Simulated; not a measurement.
# PbSe, response to strain

Take PbSe in the rock salt structure (space group Fm-3m, No. 225) as the base.

```xyz
2
Lattice="0.0000 3.0889 3.0889 3.0889 0.0000 3.0889 3.0889 3.0889 0.0000" Properties=species:S:1:pos:R:3 pbc="T T T"
Se     0.0000     0.0000     0.0000
Pb     3.0889     3.0889     3.0889
```

Cartesian axes are those of the cell as printed.

Strains are applied to the cell and any free atomic positions relax; under biaxial strain the out-of-plane vector relaxes too; under stress the whole cell relaxes.

Level of theory: r2SCAN, PAW, 500 eV (no spin-orbit coupling).

Notes on the quantities. energy relative to the base: free energy F.

| variant | band gap | energy relative to the base | space group |
|---|---|---|---|
| base | 0.66 eV | 0 meV/atom | Fm-3m (No. 225) |
| biaxial strain +1.26 %, plane normal [001], relaxed out of plane | 0.73 eV | +3.8 meV/atom | I4/mmm (No. 139) |
| biaxial strain −3.89 %, plane normal [111], relaxed out of plane | zero | +22 meV/atom | R-3m (No. 166) |
| biaxial strain −0.55 %, plane normal [111], relaxed out of plane | 0.58 eV | +0.4 meV/atom | R-3m (No. 166) |
| biaxial strain +0.67 %, plane normal [111], relaxed out of plane | 0.60 eV | +0.6 meV/atom | R-3m (No. 166) |
| isotropic strain −4.54 % | 0.11 eV | +102 meV/atom | Fm-3m (No. 225) |
| isotropic strain +0.29 % | 0.69 eV | +0.4 meV/atom | Fm-3m (No. 225) |
| isotropic strain +0.69 % | 0.73 eV | +2.0 meV/atom | Fm-3m (No. 225) |
| tensor shear ε_yz = +0.95 % | 0.57 eV | +0.6 meV/atom | Immm (No. 71) |
| uniaxial stress, 1 GPa compression along x | (withheld) | (withheld) | I4/mmm (No. 139) |

Task: What belongs in the blanks?

Result: 
- uniaxial stress, 1 GPa compression along x, band gap: 0.64 eV
- uniaxial stress, 1 GPa compression along x, energy relative to the base: +0.7 meV/atom

The mesh was chosen for an insulator and is coarse for the gapless case. With Pb present, leaving out spin-orbit coupling can change the band edges. Beyond what the load breaks, stability against distortions was not tested. The final runs are not spin-polarised. The zero or small gap of PbSe under biaxial strain −3.89 %, plane normal [111], relaxed out of plane and PbSe under isotropic strain −4.54 % can change with the level of theory.
